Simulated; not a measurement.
Take TlBr in the CsCl type structure (space group Pm-3m, No. 221; a = 4.053 Å) as the base. Axes: x, y, z lie along the cube axes.

Computed with plane-wave PAW DFT at the PBE level (unnamed code 420 eV), no spin-orbit coupling.

For the base:

| Property | Value |
|---|---|
| Valley order | X along ⟨100⟩ 1.99 eV; R along ⟨111⟩ 2.35 eV |
| Electron mass | 0.18 mₑ along k, 0.24 mₑ across (at X) |

The change: uniaxial strain ε_zz = −1.00 %, all other strain components held at zero; the atoms relax in the strained cell.

What happens to the valley order, stress and electron mass?

The valley order (the lowest conduction-band minima on the path, energy above the VBM, named in the base's zone) changes from X along ⟨100⟩ 1.99 eV; R along ⟨111⟩ 2.35 eV to X along [001] 1.92 eV; X along [010] 1.98 eV; R along [111] 2.27 eV; the stress (xx, yy, zz, yz, xz, xy; compression positive) comes out as (0.11, 0.11, 0.36, 0.00, 0.00, 0.00) GPa; the electron mass becomes 0.17 mₑ along k, 0.24 mₑ across (at X) (base: 0.18 mₑ along k, 0.24 mₑ across (at X)).

With Tl present, leaving out spin-orbit coupling can change the band edges. The levels and masses belong to the bands next to the band gap. Masses are band curvatures over ±0.01 Å⁻¹ around the edge. Along k means along the line from Γ to the band edge. Whether these cells are dynamically stable was not tested.
